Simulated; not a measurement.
The boundary is one mirror-built cell; no search for the lowest one was made.

The junction is mirror twin boundary on (101) in CoPdO2 (R-3m), on a plane of Pd, the half below it mirrored, close pairs merged, in-plane lattice of the filed cell and the cell area comes out as 17.22 Å². The transmission a spin is 0.7243. The channels of the lower lead is 0.8333 and the channels of the upper lead comes out as 0.8333.

The numbers are results of PBE (plane waves, PAW), not measurements.

Task: Work out the resistance-area product that the junction adds between diffusive leads.

Result: AR = A (h/2e²)[1/T − 1/(2N₁) − 1/(2N₂)] = 17.22 × 10⁻²⁰ m² × 12906 Ω × 0.181 = 0.40 × 10⁻¹⁵ Ω m².
